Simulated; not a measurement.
A calculation on TaN (P-6m2, No. 187, 2 atoms in the cell; start COD 1538016; the formula has other measured phases) returned lattice constant a 2.950 Å, lattice parameter c 2.898 Å, cohesive energy 7.84 eV/atom.

Q: Which level of theory produced these numbers?
A. r²SCAN+rVV10
B. PBEsol
C. LDA
D. PBE

A: D, PBE

The others give: PBEsol 2.924 Å, 2.870 Å, 8.53 eV/atom; r²SCAN+rVV10 2.930 Å, 2.880 Å, 7.99 eV/atom; LDA 2.907 Å, 2.851 Å, 9.25 eV/atom.

Unless a cell is named, each level is at its own relaxed cell (LDA 10.43, PBE 10.92, PBEsol 10.63, r²SCAN+rVV10 10.71 Å³/atom).

Caveats: the relaxation could not lower the start's symmetry, so the cell can be a saddle point above a distorted one (PBEsol, r²SCAN+rVV10, LDA, PBE). The program's density-functional and Hartree–Fock values are scalar-relativistic unless marked +SOC, with PAW data made under PBE.
